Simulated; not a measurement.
**A short convergence ladder for ZnO (P6_3mc, 4 atoms in the cell)**

```xyz
4
Lattice="1.6299 -2.8230 0.0000 1.6299 2.8230 0.0000 0.0000 0.0000 5.2256" Properties=species:S:1:pos:R:3 pbc="T T T"
Zn     1.6299    -0.9410     2.6128
Zn     1.6299     0.9410     0.0000
O      1.6299    -0.9410     4.6090
O      1.6299     0.9410     1.9962
```

Base method: PBE (plane waves, PAW).

Base settings: basis.ecutwfc = 420 eV; kpoints.mp_grid.grid = 9 9 5; hamiltonian.xc = pbe; hamiltonian.pseudopotentials = {kind: paw} (the program's default PAW files); scf.occupations.method = fermi_dirac; scf.occupations.width = 0.02 eV.

Core times come from one kind of shared machine, to one figure; runs under 30 s give none.

**Zone-centre phonons against the cutoff**

In this ladder: scf.occupations.method = fixed; scf.occupations.width = default; phonons.method = dfpt; phonons.dielectric = true; phonons.rigid_motions = translations.

The mesh stays at the base's, so the ladder's end is converged at best in this setting alone.

Frequencies are those of the unrelaxed cell, without the LO-TO term of polar crystals.

Only quantities that move along the ladder and can be compared are tabulated.

ε∞ and Born charges come from denser meshes that the program picks itself. The run at 210 eV used 90 k-points, the others 224, so its ε∞ differs from theirs in mesh as well as cutoff.

| basis.ecutwfc | highest zone-centre frequency (cm⁻¹) | lowest optical frequency (cm⁻¹) | mean ε∞ | core time / last (rough) |
|---|---|---|---|---|
| 210 eV | 538.7 | 95.2 | 4.855 | 0.8 |
| 295 eV | 544.4 | 94.8 | 5.130 | 1 |
| 420 eV | 519.2 | 88.8 | 5.128 | 0.9 |
| 505 eV | 520.0 | 88.9 | 5.127 | 1 |

Coarsest basis.ecutwfc that holds the lowest optical frequency within 5 cm⁻¹ of the last step, with all finer ones: 420 eV; the step before is off by 5.9 cm⁻¹.

Coarsest basis.ecutwfc that holds the highest zone-centre frequency within 10 cm⁻¹ of the last step, with all finer ones: 420 eV; the step before is off by 24 cm⁻¹.

On the base run: the starting cell has typed, rounded lattice constants, without a prior relaxation at this level. Its lattice was rescaled by up to half a per cent. In the base run, with a pressure of about 3 GPa the cell is away from its equilibrium volume at this level.

Keys are those of the program.
